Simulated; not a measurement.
**Effect of Hg on a Cu site, symmetric start on Cu**

Consider an 8-atom supercell of Cu in the fcc (Cu type) structure (space group Fm-3m, No. 225; a = 3.563 Å) at its relaxed geometry.

One thing is altered: a neutral Hg on a Cu site, symmetric start, atoms relaxed at fixed cell.

All numbers come from PBEsol (PAW; 420 eV plane waves; without spin-orbit coupling), earlier PAW set. Γ-centred 8×8×8 mesh, Fermi–Dirac width 0.05 eV.

| quantity | base | changed | shift |
|---|---|---|---|
| pressure | 0.1 GPa | 19.3 GPa | +19.2 GPa |
| energy gained by relaxation | – | 0.00 eV | – |
| largest displacement of a host atom from its site in the perfect cell | – | 0.00 Å | – |
| mean distance from the defect site to its nearest host atoms | 252 pm | 252 pm | 0 pm |

In so small a cell the defect repeats every few ångströms: this is an ordered compound, not a dilute defect. Symmetry fixes the site of every atom in this cell, so no atom could move: the zeros for relaxation and displacement follow from the cell and do not show that Hg would leave its neighbours in place in a larger one. The misfit shows up as pressure instead. The symmetric arrangement may also be a saddle. The final runs are not spin-polarised. The defect cell is not spin-polarised.
